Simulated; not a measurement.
# GaAs: alloy series

The reference is GaAs in the zinc blende structure (space group F-43m, No. 216).

```xyz
2
Lattice="0.0000 2.8295 2.8295 2.8295 0.0000 2.8295 2.8295 2.8295 0.0000" Properties=species:S:1:pos:R:3 pbc="T T T"
As     4.2443     4.2443     4.2443
Ga     0.0000     0.0000     0.0000
```

The other end (x = 1) is AlAs in the zinc blende structure (space group F-43m, No. 216): 22.84 Å³/atom, gap 1.34 eV.

Al replaces a fraction x of Ga; each row is one arrangement (x, atoms in the cell, starting space group or random), fully relaxed.

All numbers come from PBEsol, without spin-orbit coupling.

Notes on the quantities. deviation of the volume from the linear: Vegard-type) interpolation.

```json
[
 {"change": "base", "deviation of the volume from the linear": "–", "band gap": "0.42 eV", "mixing energy": "–"},
 {"change": "x(Al) = 0.25, 8 atoms, Cm", "deviation of the volume from the linear": "0.0 %", "band gap": "(withheld)", "mixing energy": "+3 meV/atom"},
 {"change": "x(Al) = 0.25, 8 atoms, P-43m", "deviation of the volume from the linear": "0.0 %", "band gap": "0.75 eV", "mixing energy": "+3 meV/atom"},
 {"change": "x(Al) = 0.333, 6 atoms, P3m1", "deviation of the volume from the linear": "0.0 %", "band gap": "(withheld)", "mixing energy": "+2 meV/atom"},
 {"change": "x(Al) = 0.5, 8 atoms, Cm", "deviation of the volume from the linear": "+0.1 %", "band gap": "(withheld)", "mixing energy": "+4 meV/atom"},
 {"change": "x(Al) = 0.75, 8 atoms, P-4m2", "deviation of the volume from the linear": "0.0 %", "band gap": "1.33 eV", "mixing energy": "+3 meV/atom"}
]
```

Problem. Complete the table.

Solution. 
- x(Al) = 0.25, 8 atoms, Cm, band gap: 0.68 eV
- x(Al) = 0.333, 6 atoms, P3m1, band gap: 0.72 eV
- x(Al) = 0.5, 8 atoms, Cm, band gap: 1.12 eV

Each cell is one ordered arrangement of few atoms, which overstates ordering effects compared with a random alloy. No phonon test of stability was made.
